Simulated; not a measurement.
AlN (Fm-3m, No. 225, 2 atoms in the cell; start mp-1330; high-pressure phase) was calculated with PBEsol (PAW).

Run with plane-wave cutoff 520 eV, 14×14×14 k mesh, Fermi–Dirac smearing 0.01 eV, scalar-relativistic PAW data made under PBE.

Cell (relaxed at this level):

```
AlN
1.0
    0.00000     2.02265     2.02265
    2.02265     0.00000     2.02265
    2.02265     2.02265     0.00000
Al N
1 1
Direct
  0.50000   0.50000   0.50000
  0.00000   0.00000   0.00000
```

**Question.** Estimate the band gap and bulk modulus that the calculation returns.

**Answer.** 
- band gap = 4.55 eV (on the SCF k mesh)
- bulk modulus = 263 GPa

Note: the relaxation could not lower the start's symmetry, so the cell can be a saddle point above a distorted one; the bulk modulus is −V dP/dV from two relaxed cells at ±2 % in volume.

Computing time: very roughly 10 core-seconds.

A start named mp-… is a Materials Project structure, which need not be a measured phase.
